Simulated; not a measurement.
```
CELL_PARAMETERS angstrom
     -0.00007    -6.33325     0.00008
      6.36338    -1.58324    -0.08511
     -1.51298     3.16653     5.99984
ATOMIC_POSITIONS crystal
  Sc 0.16785 0.68729 0.67935
  Sc 0.66785 0.68729 0.67935
  Ga 0.82959 0.31278 0.31557
  Ga 0.32959 0.31278 0.31557
  Ga 0.64845 0.81365 0.20375
  Ga 0.14845 0.81365 0.20375
  Sc 0.35035 0.20205 0.80170
  Sc 0.85035 0.20205 0.80170
  O  0.12000 0.01781 0.74887
  O  0.62000 0.01781 0.74887
  O  0.87963 0.98214 0.25035
  O  0.37963 0.98214 0.25035
  O  0.79998 0.65682 0.42837
  O  0.29998 0.65682 0.42837
  O  0.18711 0.34503 0.54674
  O  0.68711 0.34503 0.54674
  O  0.98338 0.32234 0.12792
  O  0.48338 0.32234 0.12792
  O  0.03366 0.66010 0.89738
  O  0.53366 0.66010 0.89738
```

Methods: PBE (plane waves to 420 eV, PAW); HSE06 (plane waves to 420 eV, PAW). Geometries and values that name no level are of the first. No spin–orbit coupling; PBE gaps are too small against experiment. Its k-point mesh 4×4×4, Fermi–Dirac width 0.01 eV. HSE06 ran on meshes of its own (3×3×3); its edges and gaps are taken over the mesh and over extra points off it, mostly where PBE has its edges.

Question: Give the composition and order of this alloy cell, and its volume, bond lengths and gap.

Answer: A 20-atom cell of (Ga,Sc)2O3 started in the beta-gallia structure, site fractions Ga 0.500, Sc 0.500, short-range order +0.25 in the first shell of the mixed sites (0 is random, a negative value favours unlike neighbours), space group Cm at the end.
The volume per atom is 12.05 Å³, the O–Sc bonds comes out as 2.064 Å on average, from 1.947 to 2.191 (20) and the Ga–O bonds comes out as 1.991 Å on average, from 1.892 to 2.120 (20). The PBE gap over the mesh and listed points off it is 2.93 eV and the HSE06 gap (3×3×3 mesh) is 4.60 eV.
